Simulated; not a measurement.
Consider the energy of the reaction as written. Reaction: 2 cell B + Al (fcc) → cell A. Negative: the products are lower in energy.

Cell A: cell B doubled along a, with one extra Al atom at one of its grain boundaries, composition Al77, 2.64 g/cm³, strained in plane, with a, b and their angle held at those of Al (fcc, Fm-3m); spin state with PBE: run without spin, k-point mesh 5×6×2.
```xyz
77
Lattice="8.0811 0.0000 0.0000 0.0000 6.3884 -0.0606 0.0000 -0.2412 25.3113" Properties=species:S:1:pos:R:3 pbc="T T T"
Al     0.0051     2.5523     1.5617
Al     8.0722     3.8547     5.2349
Al     2.0203     4.3279     0.2913
Al     2.0203     0.6094     2.0517
Al     2.0203     5.7595     4.5380
Al     2.0203     1.9357     5.9061
Al     2.0203     3.2088     3.3106
Al     8.0785     6.4251     0.2260
Al     8.0810     5.0824     2.6152
Al     0.0006     1.2597     4.0155
Al     8.0336     2.6004     7.8054
Al     0.5343     3.7184    11.6567
Al     2.0203     4.5224     7.1029
Al     2.0203     0.6535     8.4772
Al     2.0203     5.9344    11.0159
Al     2.0203     1.7506    13.1877
Al     2.0203     3.2099     9.4998
Al     8.0771     6.4154     6.5113
Al     8.0736     5.1663     9.1101
Al     0.0316     1.3710    10.4472
Al     0.0464     3.5255    14.2913
Al     8.0811     2.2840    18.0338
Al     2.0203     5.4929    14.7195
Al     2.0203     0.3602    17.3768
Al     2.0203     4.2035    18.6695
Al     2.0203     2.9106    16.1101
Al     8.0807     6.1350    12.8776
Al     0.0252     1.0049    15.4375
Al     0.0079     4.8484    16.7538
Al     8.0807     3.5772    20.5848
Al     0.0026     2.3467    24.2872
Al     2.0203     1.6545    19.9608
Al     2.0203     5.4825    21.2399
Al     2.0203     0.3863    23.8257
Al     2.0203     2.9641    22.5305
Al     8.0838     6.1274    19.2802
Al     8.0825     1.0042    21.8560
Al     8.0828     4.8451    23.1708
Al     4.0355     2.5523     1.5617
Al     4.0495     3.8547     5.2349
Al     6.0609     4.3158     0.2962
Al     6.0609     0.6069     2.0634
Al     6.0609     5.7483     4.5661
Al     6.0609     1.9471     5.8773
Al     6.0609     3.2128     3.2927
Al     4.0432     6.4251     0.2260
Al     4.0407     5.0824     2.6152
Al     4.0399     1.2597     4.0155
Al     4.0881     2.6004     7.8054
Al     3.5062     3.7184    11.6567
Al     6.0609     4.5286     7.1940
Al     6.0609     0.7477     8.4778
Al     6.0609     6.0794    10.9407
Al     6.0609     1.5406    13.4664
Al     6.0609     3.2951     9.9053
Al     4.0446     6.4154     6.5113
Al     4.0481     5.1663     9.1101
Al     4.0090     1.3710    10.4472
Al     3.9942     3.5255    14.2913
Al     4.0406     2.2840    18.0338
Al     6.0609     5.4820    14.9013
Al     6.0609     0.3820    17.4308
Al     6.0609     4.2032    18.6663
Al     6.0609     2.8856    16.1143
Al     4.0410     6.1350    12.8776
Al     4.0154     1.0049    15.4375
Al     4.0326     4.8484    16.7538
Al     4.0410     3.5772    20.5848
Al     4.0379     2.3467    24.2872
Al     6.0609     1.6621    19.9774
Al     6.0609     5.4850    21.2382
Al     6.0609     0.3861    23.8214
Al     6.0609     2.9671    22.5376
Al     4.0379     6.1274    19.2802
Al     4.0392     1.0042    21.8560
Al     4.0389     4.8451    23.1708
Al     6.0609     4.0451    12.5863
```

Cell B: a periodic cell of fcc Al with two symmetric tilt grain boundaries, composition Al38, 2.63 g/cm³, strained in plane, with a, b and their angle held at those of Al (fcc, Fm-3m); spin state with PBE: run without spin, k-point mesh 9×6×2.
```
Al
1.0
    4.04057     0.00000     0.00000
    0.00000     6.38870     0.00067
    0.00000     0.00273    25.08062
Al
38
Direct
  0.00000   0.40135   0.06403
  0.00000   0.59951   0.21125
  0.50000   0.67651   0.01228
  0.50000   0.09513   0.08320
  0.50000   0.89730   0.18473
  0.50000   0.29958   0.23703
  0.50000   0.50105   0.13391
  0.00000   0.00448   0.01251
  0.00000   0.79478   0.10742
  0.00000   0.19527   0.16155
  0.00000   0.40049   0.31374
  0.00000   0.59865   0.46096
  0.50000   0.70042   0.28795
  0.50000   0.10270   0.34026
  0.50000   0.90487   0.44178
  0.50000   0.32349   0.51271
  0.50000   0.49895   0.39108
  0.00000   0.00000   0.26249
  0.00000   0.80473   0.36343
  0.00000   0.20522   0.41757
  0.00000   0.59931   0.56405
  0.00000   0.40057   0.71124
  0.50000   0.90530   0.58320
  0.50000   0.10286   0.68474
  0.50000   0.70044   0.73703
  0.50000   0.49924   0.63391
  0.00000   0.99552   0.51247
  0.00000   0.20556   0.60738
  0.00000   0.80499   0.66157
  0.00000   0.59943   0.81374
  0.00000   0.40069   0.96093
  0.50000   0.29956   0.78795
  0.50000   0.89714   0.84025
  0.50000   0.09470   0.94178
  0.50000   0.50076   0.89107
  0.00000   0.00000   0.76249
  0.00000   0.19501   0.86342
  0.00000   0.79444   0.91760
```

Reference: Al (fcc, Fm-3m), 1 atom in the cell, the relaxed perfect crystal repeated, atoms not moved again, k-point mesh 9×6×57 on the run's own vectors.

Plane-wave PAW calculations with the program, its PAW set soft_1, cutoff 420 eV, 500 eV for r2SCAN. The structures are at rest with PBE, within the held lattices; other levels are single points on them. Neutral cells; Fermi-Dirac smearing of at most 0.10 eV in the solids, energies taken to zero width. The lattices are those relaxed with PBE or held as stated, so at other levels the solids can be strained, which adds to the spread. Larger cells are relaxed from a start prepared with the learned potential CHGNet, on a coarser mesh till forces fall under 0.03 eV/Å, which some starts already meet. A dispersion term (D3(BJ), or D4 for r2SCAN) was computed beside these levels and is taken off wherever the name lacks it. Space groups of crystals are read within 0.01 Å. Static lattices, no vibrational contributions. Cells are local rest points, mostly with their start's symmetry. No correction for cell size. The cells' k-point meshes differ in density, so their mesh errors don't cancel and the reaction energy may be off by more than its last digit. Cell A has symmetry Pm within 0.02 Å and got no random move, so less symmetric positions, which may lie lower, weren't tried. Cell B has symmetry Pmma within 0.02 Å and got no random move, so less symmetric positions, which may lie lower, weren't tried.

**Question.** Predict the value from r2SCAN.

**Answer.** 0.24 eV, for 2 cell B + Al (fcc) → cell A.

**Question.** List the value at the remaining levels and say how far they part.

**Answer.** 
```
Level  value (eV)  less r2SCAN
-----  ----------  -----------
PBE          0.27         0.03
```

The levels shown span only 0.03 eV, too little to tell them apart.
